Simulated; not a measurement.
Base system: HgS in the zinc blende structure (space group F-43m, No. 216).

```
HgS
1.0
    0.00000     2.99579     2.99579
    2.99579     0.00000     2.99579
    2.99579     2.99579     0.00000
Hg S
1 1
Direct
  0.00000   0.00000   0.00000
  0.25000   0.25000   0.25000
```

Cartesian axes are those of the cell as printed.

Method: PBE/PAW, scalar-relativistic without spin-orbit coupling.

Before the change:

| Quantity | Value |
|---|---|
| Pressure | 0.0 GPa |
| Shortest interatomic distance | 2.594 Å |

Now apply this change: uniaxial strain ε_zz = +2.50 %, all other strain components held at zero; the atoms relax in the strained cell.

Problem. How does this affect the energy relative to the base, pressure and shortest interatomic distance?

Solution. The energy grows by 3.1 meV/atom; the pressure (mean of the normal stresses, compression positive) goes from zero to -1.2 GPa; the shortest interatomic distance grows by 0.022 Å, from 2.594 Å to 2.616 Å.

The mesh was chosen for an insulator and is coarse for the gapless case. Whether these cells are dynamically stable was not tested. The final runs are not spin-polarised.
